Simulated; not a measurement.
Defect calculation: Mg on the Al site + O vacancy in corundum

These are PBE, PAW (plane waves to 420 eV) values and carry that method's errors. A 2×2×1 supercell of 120 sites was used; the energies come from a 2×2×2 Γ-centred sampling of its zone. Sites at the start: the Al site; O 1.99 Å away. Finite-size correction: monopole term and site-potential alignment. Dielectric constants: PBE linear response of the host. Host gap at this level: 5.85 eV. Finite-size and sampling errors can reach tenths of an eV here. The semilocal functional narrows the gap, so deep levels can fall outside it. Spin–orbit coupling is left out. Each state is the lowest found from its start.

Formation energies E_f are given with the Fermi level at the valence-band maximum. Chemical conditions: Al-rich (Δμ(Al) = 0.00 eV, Δμ(O) = -4.96 eV, Δμ(Mg) = -0.40 eV, bounded by rock-salt MgO; only phases computed here count, gases as isolated molecules at 0 K); O-rich (Δμ(Al) = -7.45 eV, Δμ(O) = 0.00 eV, Δμ(Mg) = -5.37 eV, bounded by rock-salt MgO; only phases computed here count, gases as isolated molecules at 0 K). Reference phases: Al: fcc Al, Mg: hcp Mg, O: O2 molecule in a box.

| charge | moment (μB) | point group | largest move off a lattice site (Å) | image correction with alignment (eV) | E_f, Al-rich (eV) | E_f, O-rich (eV) |
|---|---|---|---|---|---|---|
| +1 | not spin-polarised | C1 | 0.34 | 0.10 | -0.39 | 2.09 |
| 0 | 1.0 | C1 | 0.15 | 0.00 | 2.49 | 4.97 |

Point groups are those of the whole cell at tolerances of 0.03 and 0.1 Å ("near" where only the looser one holds); none is given for unsettled states.

Transition levels above the valence-band maximum: ε(+1/0) = 2.88 eV. Only charges +1 and 0 were run. The neutral state still has an empty level inside the gap, so a charge of -1 may be stable too at higher Fermi levels.

Flagged in the runs: a host whose relaxation on this sampling wasn't shown to rest.

All states together cost around 60 core-minutes (rough).
